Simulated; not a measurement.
Consider Si in the diamond structure (space group Fd-3m, No. 227; a = 5.470 Å). Axes: x, y, z lie along the cube axes.

Calculations: PBE (plane waves to 420 eV, PAW, spin-orbit coupling left out).

Strains are applied to the cell and any free atomic positions relax; under biaxial strain the out-of-plane vector relaxes too.

One change was made to it. Results:

| quantity | base | after |
|---|---|---|
| band gap | 0.61 eV | 0.30 eV |
| smallest direct gap | 2.55 eV | 2.30 eV |
| valence-band top at Γ (three highest levels, from the VBM) | 0.00, 0.00, 0.00 eV | 0.00, -0.23, -0.23 eV |

Which change produced these results?
(A) biaxial strain −1.50 %, plane normal [001], relaxed out of plane
(B) biaxial strain +2.00 %, plane normal [001], relaxed out of plane
(C) biaxial strain +2.50 %, plane normal [001], relaxed out of plane

B, biaxial strain +2.00 %, plane normal [001], relaxed out of plane. For comparison, the band gap in the other runs: biaxial strain −1.50 %, plane normal [001], relaxed out of plane gives 0.44 eV; biaxial strain +2.50 %, plane normal [001], relaxed out of plane gives 0.22 eV.

No phonon test of stability was made. The zero or small gap of Si under biaxial strain +2.00 %, plane normal [001], relaxed out of plane and Si under biaxial strain +2.50 %, plane normal [001], relaxed out of plane can change with the level of theory.

The program is an electronic-structure code.
